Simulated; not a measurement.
## Pressure series in CdF2

The reference is CdF2 in the fluorite structure (space group Fm-3m, No. 225; a = 5.4815 Å).

Cell and atoms are relaxed at each pressure.

Computed with PBE, no spin-orbit coupling.

```csv
pressure (GPa),volume per atom (Å³/atom)
-2,14.037
-1,13.876
0,13.725
0.9,13.597
2.1,?
4.5,13.143
9,12.676
15,12.170
30,11.248
```

Task: Fit the third-order Birch–Murnaghan form P(V) = (3B₀/2)[(V₀/V)^(7/3) − (V₀/V)^(5/3)]·[1 + (3/4)(B₀′ − 4)((V₀/V)^(2/3) − 1)] (squares taken in P) to the rows shown and predict the withheld row.

Result: Least squares on the printed values gives V₀ = 13.725 Å³/atom, B₀ = 93.7 GPa, B₀′ = 4.8; this predicts 13.436 Å³/atom, and the run gives 13.436 Å³/atom, in agreement.

Load acts through the strain it causes; cell and atoms are relaxed under it. No phonon test of stability was made. Competing high-pressure phases were not computed.
